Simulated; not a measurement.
The parent structure is WS₂ (space group P6_3/mmc, No. 194; layered, stacked along the Cartesian z axis).

```xyz
6
Lattice="3.1147 0.0000 0.0000 -1.5574 2.6974 0.0000 0.0000 0.0000 11.7724" Properties=species:S:1:pos:R:3 pbc="T T T"
W      1.5574     0.8991     2.9431
W      0.0000     1.7983     8.8293
S      1.5574     0.8991    10.4014
S      0.0000     1.7983     4.5152
S      0.0000     1.7983     1.3709
S      1.5574     0.8991     7.2571
```

Cartesian axes are those of the cell as printed.

All numbers come from PBEsol-D3(BJ) (plane waves to 420 eV, PAW, no spin-orbit coupling).

For the base:

| Property | Result |
|---|---|
| Pressure | 0.00 GPa |
| Band gap | 0.65 eV |
| Valence-band top at Γ | 0.00, -1.26, -1.60 eV |
| Hole mass | 0.96 mₑ along c, 0.46 mₑ across (at Γ) |

Now apply this change: the cell is compressed by 0.60 % along z with no lateral relaxation; the atoms relax in the strained cell.

Task: How does this affect the pressure, band gap, valence-band top at Γ and hole mass?

Result: The pressure (mean of the normal stresses, compression positive) goes from zero to 0.28 GPa; the band gap shrinks by 0.038 eV to 0.62 eV; the valence-band top at Γ (three highest levels, from the VBM) goes from 0.00, -1.26, -1.60 eV to 0.00, -1.22, -1.63 eV; the hole mass changes from 0.96 mₑ along c, 0.46 mₑ across (at Γ) to 1.0 mₑ along z, 0.43 mₑ across (at Γ).

With W present, leaving out spin-orbit coupling can change the band edges. Masses are band curvatures over ±0.01 Å⁻¹ around the edge. Stability against distortions was not tested.

The program is a quantum-chemistry and plane-wave code.
